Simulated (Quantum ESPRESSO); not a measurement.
Several settings converged on Lu (P-3m1, 2 atoms in the cell)

```xyz
2
Lattice="1.7412 -3.0159 0.0000 1.7412 3.0159 0.0000 0.0000 0.0000 5.5222" Properties=species:S:1:pos:R:3 pbc="T T T"
Lu     1.7412     1.0053     1.4306
Lu     1.7412    -1.0053     4.1417
```

Base method: PBE, PSlibrary PAW (PBE) pseudopotentials (plane waves; Quantum ESPRESSO).

Base settings: ecutwfc = 50 Ry; ecutrho = 400 Ry; occupations = smearing; smearing = gaussian; degauss = 0.0073499 Ry; potentials = {Lu: Lu.pbe-spdn-kjpaw_psl.1.0.0.UPF}; K_POINTS = automatic 5 5 3 0 0 0; conv_thr = 1e-09 Ry; mixing_beta = 0.7.

The count of work is k-points × plane waves × bands × iterations; it is no time. Core times come from one kind of shared machine, to one figure; runs under 30 s give none.

**The k-point mesh**

The second cell is the first with its lattice scaled by 0.98.

Only quantities that move along the ladder and can be compared are tabulated.

| K_POINTS | free energy less the last step's (meV/atom) | energy of the compressed cell less the first (meV/atom) | pressure (GPa) | largest difference of a force vector from the last step's (eV/Å) | count of work / last |
|---|---|---|---|---|---|
| automatic 2 2 1 0 0 0 | -538.70 | -92.81 | -9.34 | 0.049 | 0.0067 |
| automatic 3 3 2 0 0 0 | 74.91 | 15.15 | -0.10 | 0.033 | 0.022 |
| automatic 4 4 3 0 0 0 | 20.07 | 31.60 | 1.31 | 0.004 | 0.030 |
| automatic 5 5 3 0 0 0 | 27.02 | 25.83 | 0.82 | 0.017 | 0.036 |
| automatic 6 6 4 0 0 0 | -10.17 | 22.57 | 0.42 | 0.013 | 0.082 |
| automatic 8 8 4 0 0 0 | -1.85 | 22.47 | 0.44 | 0.001 | 0.12 |
| automatic 17 17 10 0 0 0 | 0.00 | 22.19 | 0.45 | 0.000 | 1.0 |

Coarsest K_POINTS that holds the energy of the compressed cell less the first within 2 meV/atom of the last step, with all finer ones: automatic 6 6 4 0 0 0, at 0.082 of the last step's count of work; the step before is off by 3.6 meV/atom.

Coarsest K_POINTS that holds the forces within 0.01 eV/Å of the last step, with all finer ones: automatic 8 8 4 0 0 0, at 0.12 of the last step's count of work; the step before is off by 0.013 eV/Å.

Coarsest K_POINTS that holds the free energy within 5 meV/atom of the last step, with all finer ones: automatic 8 8 4 0 0 0, at 0.12 of the last step's count of work; the step before is off by 10 meV/atom.

**The k-point mesh at a smearing width of 0.05 eV**

In this ladder: degauss = 0.0036749 Ry.

The second cell is the first with its lattice scaled by 0.98.

Only quantities that move along the ladder and can be compared are tabulated.

```csv
K_POINTS,free energy less the last step's (meV/atom),energy of the compressed cell less the first (meV/atom),pressure (GPa),largest difference of a force vector from the last step's (eV/Å),count of work / last,core time / last (rough)
automatic 4 4 2 0 0 0,12.53,33.97,1.37,0.102,0.015,–
automatic 6 6 3 0 0 0,-1.75,16.38,-0.14,0.012,0.032,0.1
automatic 8 8 5 0 0 0,5.01,23.58,0.59,0.009,0.077,0.1
automatic 12 12 7 0 0 0,-0.19,22.70,0.47,0.001,0.21,0.4
automatic 17 17 10 0 0 0,-0.22,21.92,0.41,0.001,0.56,0.9
automatic 21 21 12 0 0 0,0.00,21.95,0.42,0.000,1.0,1
```

Coarsest K_POINTS that holds the energy of the compressed cell less the first within 1 meV/atom of the last step, with all finer ones: automatic 12 12 7 0 0 0, at 0.21 of the last step's count of work and about 0.4 of the last step's time; the step before is off by 1.6 meV/atom.

Coarsest K_POINTS that holds the forces within 0.02 eV/Å of the last step, with all finer ones: automatic 6 6 3 0 0 0, at 0.032 of the last step's count of work and about 0.1 of the last step's time; the step before is off by 0.10 eV/Å.

Coarsest K_POINTS that holds the free energy within 2 meV/atom of the last step, with all finer ones: automatic 12 12 7 0 0 0, at 0.21 of the last step's count of work and about 0.4 of the last step's time; the step before is off by 5.0 meV/atom.

**The mesh under tetrahedron occupations**

In this ladder: occupations = tetrahedra_opt; smearing = default; degauss = default.

Only quantities that move along the ladder and can be compared are tabulated.

```tsv
K_POINTS	free energy less the last step's (meV/atom)	pressure (GPa)	largest difference of a force vector from the last step's (eV/Å)	count of work / last	core time / last (rough)
automatic 5 5 3 0 0 0	35.01	0.84	0.000	0.028	–
automatic 6 6 3 0 0 0	15.50	0.34	0.004	0.043	0.1
automatic 7 7 4 0 0 0	12.93	0.65	0.027	0.078	0.1
automatic 11 11 6 0 0 0	3.98	0.53	0.007	0.20	0.2
automatic 16 16 9 0 0 0	0.81	0.46	0.001	0.55	0.5
automatic 20 20 11 0 0 0	0.00	0.43	0.000	1.0	1
```

Coarsest K_POINTS that holds the free energy within 5 meV/atom of the last step, with all finer ones: automatic 11 11 6 0 0 0, at 0.20 of the last step's count of work and about 0.2 of the last step's time; the step before is off by 13 meV/atom.

Coarsest K_POINTS that holds the pressure within 0.2 GPa of the last step, with all finer ones: automatic 11 11 6 0 0 0, at 0.20 of the last step's count of work and about 0.2 of the last step's time; the step before is off by 0.22 GPa.

Coarsest K_POINTS that holds the forces within 0.02 eV/Å of the last step, with all finer ones: automatic 11 11 6 0 0 0, at 0.20 of the last step's count of work and about 0.2 of the last step's time; the step before is off by 0.027 eV/Å.

On the base run: the starting cell has typed, rounded lattice constants, without a prior relaxation at this level. Its lattice was rescaled by up to half a per cent. One atom was moved a little off its site on purpose. Without a gap this mesh is coarse (it stands for a supercell whose shortest vector is 17 Å).
